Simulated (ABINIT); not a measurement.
Input and output of a self-consistent single point for TiZn (P4mm, 2 atoms in the cell) (ABINIT).

Computed with LDA (PW92), PAW (JTH v2.0 LDA PAW) (plane waves; ABINIT).

The change in words: 1 x 1 x 1 supercell, one Ti atom moved by 0.02 angstrom along z. Reference geometry:
```yaml
crystal:
  lattice:
    - [3.13312, 0.00000, 0.00000]
    - [0.00000, 3.13312, 0.00000]
    - [0.00000, 0.00000, 3.13312]
  atoms:
    - { symbol: Ti, position: [0.50000, 0.50000, 0.50000] }
    - { symbol: Zn, position: [0.00000, 0.00000, 0.00000] }
```

Reference input (self-consistent single point, DFT, LDA (PW92), plane waves, PAW (JTH v2.0 LDA PAW)): pseudos = [Ti.LDA_PW-JTH.xml, Zn.LDA_PW-JTH.xml]; ecut = 30 Ha; pawecutdg = 60 Ha; pawxcdev = 0; occopt = 7; tsmear = 0.00367493 Ha; ngkpt = 5 5 5; nshiftk = 1; shiftk = 0 0 0; potentials = JTH v2.0 LDA PAW; nband = 17; kptopt = 1. This run's input differs from it in these lines:

```diff
@@ -13,3 +13,3 @@
 xred
-         0.5000000000    0.5000000000    0.5000000000
+         0.5000000000    0.5000000000    0.5063830000
          0.0000000000    0.0000000000    0.0000000000
```

Output (repeated stretches shortened):

```
--- !BeginCycle
solver: {iscf: 17, nstep: 60, nline: 4, wfoptalg: 10, }
tolerances: {tolvrs: 1.00E-12, }
...

     iter   Etot(hartree)      deltaE(h)  residm     nres2
 ETOT  1  -120.48845840813    -1.205E+02 2.726E+01 1.429E+01
 ETOT  2  -123.40516479824    -2.917E+00 4.797E-01 5.861E+01
 ETOT  3  -123.32412636264     8.104E-02 8.727E-01 2.376E+01
 ETOT  4  -123.26848716128     5.564E-02 5.651E-02 3.110E+00
 ETOT  5  -123.26461754965     3.870E-03 1.749E-02 5.938E-01
   [... 13 lines left out ...]
 ETOT 19  -123.26440656959     9.237E-13 5.644E-04 9.644E-12
 ETOT 20  -123.26440656959     8.384E-13 2.910E-04 8.521E-12
 ETOT 21  -123.26440656959    -1.023E-12 4.133E-04 1.791E-12
 ETOT 22  -123.26440656959     5.684E-14 2.070E-04 2.846E-13
 At SCF step   22       nres2   =  2.85E-13 < tolvrs=  1.00E-12 =>converged.

 Cartesian components of stress tensor (hartree/bohr^3)
  sigma(1 1)=  2.76192384E-04  sigma(3 2)=  0.00000000E+00
  sigma(2 2)=  2.76192384E-04  sigma(3 1)=  0.00000000E+00
  sigma(3 3)=  2.76524650E-04  sigma(2 1)=  0.00000000E+00

 ----iterations are completed or convergence reached----

 reduced coordinates (array xred) for    2 atoms
       0.500000000000      0.500000000000      0.506383000000
       0.000000000000      0.000000000000      0.000000000000
 cartesian forces (eV/Angstrom) at end:
    1     -0.00000000000000    -0.00000000000000    -0.08919884701870
    2     -0.00000000000000    -0.00000000000000     0.08919884701870
 frms,max,avg= 5.1498978E-02 8.9198847E-02   0.000E+00  0.000E+00 -1.114E-04 e/A
   [... lines left out ...]
 Fermi (or HOMO) energy (eV) =   9.37257   Average Vxc (eV)= -11.25651
   [... lines left out ...]
'-kT*entropy'       : -5.55889110871955E-07
total_energy        : -1.23264406660686E+02
total_energy_eV     : -3.35419508591906E+03
...

-Cartesian components of stress tensor (GPa)         [Pressure= -8.1291E+00 GPa]
- sigma(1 1)=  8.12585910E+00  sigma(3 2)=  0.00000000E+00
- sigma(2 2)=  8.12585910E+00  sigma(3 1)=  0.00000000E+00
- sigma(3 3)=  8.13563471E+00  sigma(2 1)=  0.00000000E+00

 Calculation completed.
```

The run converged in 22 iterations. Against the reference run the free energy hardly moves (within 1 meV/atom), the pressure hardly changes (-8.14 to -8.13 GPa), the largest force goes from 0.000 to 0.089 eV/Å and the spacing between the highest filled and lowest empty level on the mesh hardly changes (0.529 to 0.528 eV). That spacing is no band gap: TiZn is a metal, and the coarse 5 x 5 x 5 mesh misses the bands' crossings of the Fermi level.

The starting cell comes from a database of computed structures (which also holds hypothetical and non-ambient phases and stackings), without a prior relaxation at this level. Its lattice was rescaled by up to half a per cent. For this run, on top of that: 1 x 1 x 1 supercell, one Ti atom moved by 0.02 angstrom along z. With a pressure of about -8 GPa the cell is away from its equilibrium volume at this level.

Cost on one core of a shared machine: roughly 50 s.
